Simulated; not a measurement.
Subject: the energy change from cell B to cell A (net 3 As taken out and 3 Ga added, other atoms rearranged, in a slab cell with eight atoms a plane). Reaction: cell B + 3 GaAs (zinc blende) → cell A + 3 As2 (gas). The sign is products less reactants.

Cell A: a slab of GaAs (zinc blende, F-43m) cut along (100), 66 atoms, square cell of 11.49 Å (132.1 Å²), symmetry P1 within 0.02 Å, 10.0 Å thick under 16 Å of vacuum, in-plane vectors held at the crystal's; planes from bottom to top: H8 | H | Ga8H3 | As8 | Ga8 | As8 | Ga8 | Ga3As8 | As3, its two faces unlike (dipole correction applied); added, foreign or displaced atoms, above the top plane and below the bottom plane and within the planes: GaAs bound through Ga to 2 As at 2.43–2.47 Å; GaAs bound through Ga to 2 As at 2.44 Å; GaAs bound through Ga to 2 As at 2.43–2.46 Å; H bound to 1 Ga at 1.57 Å; six times H bound to 1 Ga at 1.56 Å; H bound to 2 Ga at 1.73 Å and others; spin state with PBE: run without spin, k-point mesh 2×2×1.
```xyz
66
Lattice="11.4928 0.0000 0.0000 0.0000 11.4928 0.0000 0.0000 0.0000 25.9754" Properties=species:S:1:pos:R:3 pbc="T T T"
As    -0.0477     5.6940    16.7683
As     2.8647     8.6304    16.5577
As    11.3995     0.2751    16.7988
As     2.8047     2.8305    16.7517
As     5.7536     5.7521    16.5276
As     8.5154     8.6047    16.3322
As     5.7075    11.4053    16.3267
As     8.8725     2.8040    16.7841
Ga     1.2748     7.0964    15.2027
Ga     4.2279     9.9858    14.8814
Ga     1.3812     1.5224    15.1600
Ga     4.2241     4.1340    15.1845
Ga     7.1160     7.1289    14.8689
Ga    10.2362    10.2245    15.2415
Ga     7.3117     1.6573    15.2259
Ga    10.1420     4.2854    15.1638
As    11.4722     8.6434    13.7495
As    -0.0129     2.8776    13.6225
As     2.8125     5.6884    13.7945
As     5.7008     8.5912    13.4829
As     2.7760     0.0436    13.6477
As     5.7481     2.8607    13.7040
As     8.6708     5.6785    13.6415
As     8.6305     0.0394    13.7970
Ga     1.3564    10.0581    12.2565
Ga     1.4643     4.2920    12.2277
Ga     4.2048     7.0509    12.2314
Ga     7.2195    10.1553    12.2599
Ga     4.2714     1.4355    12.2544
Ga     7.1958     4.2713    12.2357
Ga    10.0911     7.1902    12.2857
Ga     9.9957     1.4322    12.2417
As    -0.0470     5.7049    10.8105
As     2.8394     8.6113    10.8277
As     0.0162     0.0567    10.7908
As     2.8574     2.8318    10.7881
As     5.7234     5.6875    10.8116
As     8.6102     8.6129    10.8426
As     5.7235     0.0235    10.8176
As     8.6031     2.8797    10.7700
Ga     1.3939     7.1626     9.5263
Ga     4.5585     9.7965     9.4576
Ga     1.5666     1.3314     9.2261
Ga     4.4910     4.0649     9.4162
Ga     6.9735     7.3375     9.4504
Ga     9.9106    10.2147     9.5616
Ga     6.9472     1.6515     9.4141
Ga     9.7378     4.5829     9.3161
Ga     2.1336    10.8920    17.2149
As     4.0079     0.9496    17.8846
Ga     5.1164     7.9939    17.2383
As     6.8225     9.7168    17.8576
Ga     8.0072     5.0314    17.2087
As     9.5577     6.9035    17.8874
H      2.5930     0.2383     8.7648
H      0.6913     2.1948     8.2715
H      1.3919     7.1915     7.9623
H      5.7212     2.8603     9.2203
H      4.0770     4.5152     7.9793
H      7.3488     1.2004     7.9734
H      5.7406     8.5937     9.6113
H      4.2669    10.0427     7.9507
H      7.1427     7.2325     7.9076
H     10.4078     3.9799     8.0493
H      8.6365     5.7317     9.2254
H      9.6406    10.4154     8.0343
```

Cell B: a slab of GaAs (zinc blende, F-43m) cut along (100), 66 atoms, square cell of 11.49 Å (132.1 Å²), symmetry P1 within 0.02 Å, 10.0 Å thick under 16 Å of vacuum, in-plane vectors held at the crystal's; planes from bottom to top: H8 | Ga8H4 | As8 | Ga8 | As8 | Ga8 | As8 | As6, its two faces unlike (dipole correction applied); added, foreign or displaced atoms, above the top plane and below the bottom plane and within the planes: GaH bound through Ga to 2 As at 2.39 Å; two times As2 bound through As to 2 As at 2.51–2.52 Å; As2 bound through As to 2 As at 2.53 Å; five times H bound to 1 Ga at 1.56 Å; H bound to 1 Ga at 1.57 Å; H bound to 2 Ga at 1.73 Å and others; spin state with PBE: run without spin, k-point mesh 2×2×1.
```yaml
crystal:
  lattice:
    - [11.49285, 0.00000, 0.00000]
    - [0.00000, 11.49285, 0.00000]
    - [0.00000, 0.00000, 25.93584]
  atoms:
    - { symbol: As, position: [0.99351, 0.48974, 0.64670] }
    - { symbol: As, position: [0.26496, 0.75165, 0.62936] }
    - { symbol: As, position: [0.01184, 0.00464, 0.64718] }
    - { symbol: As, position: [0.24512, 0.23776, 0.64730] }
    - { symbol: As, position: [0.50758, 0.50900, 0.62923] }
    - { symbol: As, position: [0.74100, 0.74303, 0.62928] }
    - { symbol: As, position: [0.49841, 0.98534, 0.62931] }
    - { symbol: As, position: [0.76035, 0.25677, 0.64654] }
    - { symbol: Ga, position: [0.10870, 0.61289, 0.58622] }
    - { symbol: Ga, position: [0.37973, 0.87031, 0.56918] }
    - { symbol: Ga, position: [0.12604, 0.12357, 0.58465] }
    - { symbol: Ga, position: [0.36851, 0.35173, 0.58633] }
    - { symbol: Ga, position: [0.62657, 0.62403, 0.56912] }
    - { symbol: Ga, position: [0.89644, 0.88314, 0.58599] }
    - { symbol: Ga, position: [0.63718, 0.14200, 0.58572] }
    - { symbol: Ga, position: [0.87916, 0.37128, 0.58395] }
    - { symbol: As, position: [0.00341, 0.74842, 0.52755] }
    - { symbol: As, position: [0.00245, 0.24662, 0.52627] }
    - { symbol: As, position: [0.24944, 0.49316, 0.53262] }
    - { symbol: As, position: [0.50358, 0.74774, 0.51532] }
    - { symbol: As, position: [0.24835, 0.00367, 0.52512] }
    - { symbol: As, position: [0.50129, 0.24586, 0.52710] }
    - { symbol: As, position: [0.75689, 0.49081, 0.52429] }
    - { symbol: As, position: [0.75649, 0.00193, 0.53175] }
    - { symbol: Ga, position: [0.12499, 0.87848, 0.47150] }
    - { symbol: Ga, position: [0.13431, 0.36793, 0.47266] }
    - { symbol: Ga, position: [0.36987, 0.61103, 0.47058] }
    - { symbol: Ga, position: [0.63608, 0.88417, 0.46928] }
    - { symbol: Ga, position: [0.37499, 0.12296, 0.46969] }
    - { symbol: Ga, position: [0.62706, 0.36941, 0.47073] }
    - { symbol: Ga, position: [0.87726, 0.62299, 0.47214] }
    - { symbol: Ga, position: [0.87766, 0.12058, 0.47088] }
    - { symbol: As, position: [0.99835, 0.48842, 0.41705] }
    - { symbol: As, position: [0.25804, 0.75341, 0.41762] }
    - { symbol: As, position: [0.00446, 0.00024, 0.41406] }
    - { symbol: As, position: [0.25157, 0.24486, 0.41397] }
    - { symbol: As, position: [0.50015, 0.49202, 0.41534] }
    - { symbol: As, position: [0.75623, 0.74960, 0.41554] }
    - { symbol: As, position: [0.50370, 0.00153, 0.41480] }
    - { symbol: As, position: [0.75038, 0.24613, 0.41497] }
    - { symbol: Ga, position: [0.09228, 0.65650, 0.38238] }
    - { symbol: Ga, position: [0.40970, 0.84972, 0.36030] }
    - { symbol: Ga, position: [0.12202, 0.12905, 0.35436] }
    - { symbol: Ga, position: [0.39357, 0.35185, 0.36101] }
    - { symbol: Ga, position: [0.63103, 0.61775, 0.36342] }
    - { symbol: Ga, position: [0.89306, 0.86106, 0.36209] }
    - { symbol: Ga, position: [0.60824, 0.14239, 0.36030] }
    - { symbol: Ga, position: [0.84429, 0.39718, 0.36100] }
    - { symbol: As, position: [0.18317, 0.90595, 0.68798] }
    - { symbol: As, position: [0.34378, 0.06641, 0.68804] }
    - { symbol: As, position: [0.42355, 0.66743, 0.68590] }
    - { symbol: As, position: [0.58236, 0.82673, 0.68591] }
    - { symbol: As, position: [0.66222, 0.42774, 0.68779] }
    - { symbol: As, position: [0.82260, 0.58837, 0.68779] }
    - { symbol: H, position: [0.20198, 0.04829, 0.32138] }
    - { symbol: H, position: [0.03217, 0.21783, 0.33174] }
    - { symbol: H, position: [0.00329, 0.74587, 0.35015] }
    - { symbol: H, position: [0.50162, 0.24774, 0.35372] }
    - { symbol: H, position: [0.35922, 0.38990, 0.30526] }
    - { symbol: H, position: [0.64466, 0.10664, 0.30456] }
    - { symbol: H, position: [0.50358, 0.74544, 0.36266] }
    - { symbol: H, position: [0.35863, 0.89007, 0.30780] }
    - { symbol: H, position: [0.62620, 0.62412, 0.30343] }
    - { symbol: H, position: [0.88198, 0.36977, 0.30472] }
    - { symbol: H, position: [0.74715, 0.50279, 0.36583] }
    - { symbol: H, position: [0.86432, 0.88578, 0.30429] }
```

Reference: GaAs (zinc blende, F-43m), 16 atoms in the cell, the relaxed perfect crystal repeated, atoms not moved again, k-point mesh 2×2×8 on the run's own vectors.

Reference: an isolated As2 molecule (singlet) in a box of 13 × 11 × 12 Å.

Plane-wave PAW calculations with the program, its default PAW set, cutoff 420 eV, 500 eV for r2SCAN. The structures are at rest with PBE, within the held lattices; other levels are single points on them. Neutral cells; Fermi-Dirac smearing of at most 0.05 eV in the solids, energies taken to zero width. The lattices are those relaxed with PBE, so at other levels the solids can be strained, which adds to the spread. Larger cells are relaxed from a start prepared with the learned potential CHGNet till forces fall under 0.03 eV/Å, which some starts already meet. A dispersion term (D3(BJ), or D4 for r2SCAN) was computed beside these levels and is taken off wherever the name lacks it. The PAW files were made for PBE and serve at the other functionals too. Space groups of crystals are read within 0.01 Å. Static lattices, no vibrational contributions. No structure search was made; lower ones may exist. No correction for cell size. The hydrogens on the bottom face are bound differently in cells A and B, so the value holds that change too and isn't the energy of the top face's change alone.

Problem. Predict the value from r2SCAN.

Solution. 7.63 eV, for cell B + 3 GaAs (zinc blende) → cell A + 3 As2 (gas).

Problem. How does the value move with the functional?

Solution. 
```csv
Functional,value (eV),less r2SCAN
PBE,6.80,-0.83
```

The levels shown span 0.83 eV, from PBE (6.80) to r2SCAN (7.63).
